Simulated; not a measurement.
Worked calculations on one periodic cell of amorphous zinc tin oxide (Zn12Sn12O36): Zn12Sn12O36, 60 atoms, volume 797.8 Å³, made by a melt-quench on the CHGNet potential and relaxed with DFT. All values below come from PBE, scalar-relativistic without spin-orbit coupling (plane waves to 420 eV, PAW). Sampling: a 2×2×2 Γ-centred mesh; Fermi-Dirac width 0.02 eV; no spin polarisation. The cell is small and was quenched far faster than a real film, so it is one sample of the glass.

Q: What are its mass density and number density?

A: Mass: 12 × 65.380 + 12 × 118.710 + 36 × 15.999 = 2785.0 u. With 1 u/Å³ = 1.66054 g/cm³ the density is 2785.0 × 1.66054 / 797.8 = 5.80 g/cm³; the number density is 60 / 797.8 = 0.0752 atoms/Å³.

Q: Count formal charges (Zn +2, Sn +4, O -2). What does the count lead one to expect at the Fermi level, and what does the calculation give?

A: 12 × (+2) + 12 × (+4) + 36 × (-2) = 0. The charges balance, so the anion-derived valence states can be full and a gap can open. The calculation finds a gap of 0.59 eV between the highest filled and lowest empty level on this mesh; PBE typically makes the gaps of such oxides much too small. The cell has 0 cation-cation bonds.

Four energies for a hole at PBE on the zone centre alone (charged cells in a uniform background, spin-polarised): neutral at the neutral geometry -132538.029 eV; charged at the neutral geometry -132545.100 eV; charged and relaxed -132545.145 eV; neutral at the charged geometry -132537.966 eV.

Q: Find the two relaxation energies and their sum, the reorganisation energy.

A: On charging: -132545.100 − (-132545.145) = 0.05 eV. On discharging: -132537.966 − (-132538.029) = 0.06 eV. The sum is 0.11 eV. Each difference is between equal charges, so the background's constant drops out. The carrier's level spreads over 18 atoms' worth; the sum and the spread are to be read together: a spread-out carrier moves atoms little. PBE's self-interaction error favours spread-out holes in oxides, so this small sum doesn't rule out a hole trapped on a few oxygen atoms, with a larger relaxation, which a hybrid functional might find.
